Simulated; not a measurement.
Consider a 40-atom cell of (Ba,Sr)TiO3 started in the tetragonal polar perovskite structure, site fractions Ba 0.500, Sr 0.500, short-range order 0.00 in the first shell of the mixed sites (0 is random, a negative value favours unlike neighbours), space group P1 at the end. Its start:

```yaml
crystal:
  lattice:
    - [-0.00022, -0.00024, 8.27261]
    - [3.95824, 7.91699, -0.00034]
    - [-7.91609, -0.00037, 4.13651]
  atoms:
    - { symbol: Ti, position: [0.59547, 0.24745, 0.37072] }
    - { symbol: Ti, position: [0.10231, 0.24709, 0.37081] }
    - { symbol: Ti, position: [0.46798, 0.75303, 0.62753] }
    - { symbol: Ti, position: [0.97485, 0.75173, 0.62451] }
    - { symbol: Ti, position: [0.34510, 0.24917, 0.87854] }
    - { symbol: Ti, position: [0.84724, 0.24546, 0.87442] }
    - { symbol: Ti, position: [0.71948, 0.75207, 0.12429] }
    - { symbol: Ti, position: [0.22365, 0.75295, 0.12727] }
    - { symbol: Sr, position: [0.28610, 0.99960, 0.50081] }
    - { symbol: Ba, position: [0.77681, 0.00080, 0.49987] }
    - { symbol: Ba, position: [0.15232, 0.49935, 0.75017] }
    - { symbol: Ba, position: [0.65285, 0.49899, 0.74898] }
    - { symbol: Sr, position: [0.03754, 0.99912, 0.99948] }
    - { symbol: Sr, position: [0.53693, 0.99949, 0.99939] }
    - { symbol: Sr, position: [0.41221, 0.50082, 0.24925] }
    - { symbol: Ba, position: [0.90170, 0.50069, 0.25077] }
    - { symbol: O, position: [0.44853, 0.24590, 0.62347] }
    - { symbol: O, position: [0.95521, 0.24713, 0.62303] }
    - { symbol: O, position: [0.32304, 0.75333, 0.87742] }
    - { symbol: O, position: [0.82309, 0.75339, 0.87643] }
    - { symbol: O, position: [0.19881, 0.24519, 0.12294] }
    - { symbol: O, position: [0.69429, 0.24788, 0.12364] }
    - { symbol: O, position: [0.56704, 0.75342, 0.37693] }
    - { symbol: O, position: [0.07924, 0.75421, 0.37732] }
    - { symbol: O, position: [0.62938, 0.99997, 0.24838] }
    - { symbol: O, position: [0.14104, 0.99996, 0.24600] }
    - { symbol: O, position: [0.50987, 0.50008, 0.49577] }
    - { symbol: O, position: [0.02054, 0.50049, 0.49720] }
    - { symbol: O, position: [0.38139, 0.00005, 0.75186] }
    - { symbol: O, position: [0.88283, 0.00022, 0.75466] }
    - { symbol: O, position: [0.75819, 0.49996, 0.00423] }
    - { symbol: O, position: [0.26483, 0.50007, 0.00311] }
    - { symbol: O, position: [0.82101, 0.24416, 0.36565] }
    - { symbol: O, position: [0.32581, 0.24429, 0.36504] }
    - { symbol: O, position: [0.68988, 0.75422, 0.63002] }
    - { symbol: O, position: [0.19390, 0.75855, 0.62860] }
    - { symbol: O, position: [0.56524, 0.24701, 0.88239] }
    - { symbol: O, position: [0.06900, 0.24137, 0.87491] }
    - { symbol: O, position: [0.94204, 0.75656, 0.12538] }
    - { symbol: O, position: [0.44408, 0.75480, 0.12880] }
```

Calculation: PBE (plane waves to 420 eV, PAW). Scalar-relativistic, without spin–orbit coupling; the runs are not spin-polarised; PBE gaps are too small against experiment. Its k-point mesh 3×3×3, Fermi–Dirac width 0.01 eV.

### Question
Predict the alloy's volume, bond lengths and gap.

### Answer
volume per atom: 12.83 Å³
O–Ti bonds: 2.008 Å on average, from 1.864 to 2.176 (48)
O–Sr bonds: 2.812 Å on average, from 2.650 to 3.041 (48)
Ba–O bonds: 2.855 Å on average, from 2.751 to 2.985 (48)
Sr–Ti distances (neighbouring cations, not bonds): 3.452 Å on average, from 3.417 to 3.515 (32)
shape: the cell lost its tetragonal stretch on relaxing and ends nearly cubic in its edges, with Ti still off-centre
check of the structure type: not passed: over a tenth of the atoms count other neighbours than the ideal type within 1.2 times their shortest bond (scaled by covalent radii), so no mixing enthalpy is given
PBE gap over the mesh and listed points off it: 2.41 eV
